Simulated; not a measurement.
Given:

```
CELL_PARAMETERS angstrom
      0.00000     0.00000    -3.21956
     -2.96136    -2.96136    -1.60978
     -2.96136     2.96136    -1.60978
ATOMIC_POSITIONS crystal
  Sn 0.25000 0.50000 0.50000
  Sn 0.00000 0.00000 0.00000
```

No spin polarisation.

All numbers come from PBE, spin-orbit coupling left out. Γ-centred 20×20×20 mesh, Fermi–Dirac width 0.1 eV.

### Question
Predict the band gap, space group and mean in-plane stress (plane normal [001], along z).

### Answer
The band gap is zero. The space group is I4_1/amd (No. 141) and the mean in-plane stress (compression positive) is +0.5 GPa.

A biaxial case was relaxed in a doubled cell and then solved in the primitive one. The cells carry an imposed strain or load. Stability against distortions was not tested. The cell was made from Sn (space group I4_1/amd, No. 141) by this change: biaxial strain −0.45 %, plane normal [001], relaxed out of plane, with about +0.1 GPa left along the normal.
